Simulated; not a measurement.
Reference: AlP (F-43m), r2SCAN with spin-orbit coupling, rigid bands (plane waves, PAW); geometry: cell and atoms relaxed with r2SCAN.

Space group F-43m (No. 216); a = b = c = 5.4784 Å, α = β = γ = 90.00°

```tsv
atom	site	symmetry	x	y	z
Al	4a	-43m	0.0000	0.0000	0.0000
P	4c	-43m	0.2500	0.2500	0.2500
```
(The calculation used a cell of 2 atoms; values per cell refer to that cell.)

The band gap is 1.91 eV, the electron conductivity mass is 0.34 mₑ and the hole conductivity mass is 0.69 mₑ. The Seebeck coefficient, n-type 1e19 cm⁻³ is -264 μV/K.

Q: Swap P for As, keeping the structure type. How do these values move?

A: AlAs (F-43m): volume per atom 20.6 to 22.9 Å³; band gap falls (1.91 eV to 1.72 eV); electron conductivity mass stays about the same (0.34 mₑ to 0.33 mₑ); hole conductivity mass falls (0.69 mₑ to 0.59 mₑ); Seebeck coefficient, n-type 1e19 cm⁻³ stays about the same (-264 μV/K to -264 μV/K).

Q: Replace P by Sb on the same sites and relax. What happens?

A: AlSb (F-43m): volume per atom 20.6 to 29.5 Å³; band gap falls (1.91 eV to 1.30 eV); electron conductivity mass stays about the same (0.34 mₑ to 0.35 mₑ); hole conductivity mass falls (0.69 mₑ to 0.39 mₑ); Seebeck coefficient, n-type 1e19 cm⁻³ rises in size (-264 μV/K to -327 μV/K).

Moves up to 5 % count as about the same. Masses are for dilute carriers at 300 K, harmonic means over directions unless an axis is named. Seebeck coefficients are for the stated density at 300 K, with one relaxation time for all states and whether or not that doping can be reached.
